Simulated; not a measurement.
# W, response to strain

Start from W in the bcc (W type) structure (space group Im-3m, No. 229; a = 3.184 Å; relaxed with 0.1 eV smearing). Axes: x, y, z lie along the cube axes.

Strains are applied to the cell and any free atomic positions relax; under biaxial strain the out-of-plane vector relaxes too.

Computed with PBE, no spin-orbit coupling.

Candidates:
(a) biaxial strain −0.50 %, plane normal [001], relaxed out of plane
(b) biaxial strain +1.00 %, plane normal [001], relaxed out of plane
(c) biaxial strain +2.00 %, plane normal [001], relaxed out of plane
(d) biaxial strain −1.50 %, plane normal [001], relaxed out of plane
(e) biaxial strain +1.50 %, plane normal [001], relaxed out of plane

Notes on the quantities. energy relative to the base: free energy F.

Order them by energy relative to the base, lowest first.

(a) biaxial strain −0.50 %, plane normal [001], relaxed out of plane (+1.4 meV/atom), (b) biaxial strain +1.00 %, plane normal [001], relaxed out of plane (+5.5 meV/atom), (e) biaxial strain +1.50 %, plane normal [001], relaxed out of plane (+12 meV/atom), (d) biaxial strain −1.50 %, plane normal [001], relaxed out of plane (+13 meV/atom), (c) biaxial strain +2.00 %, plane normal [001], relaxed out of plane (+21 meV/atom)

Stability against distortions was not tested. All final runs are without spin polarisation.
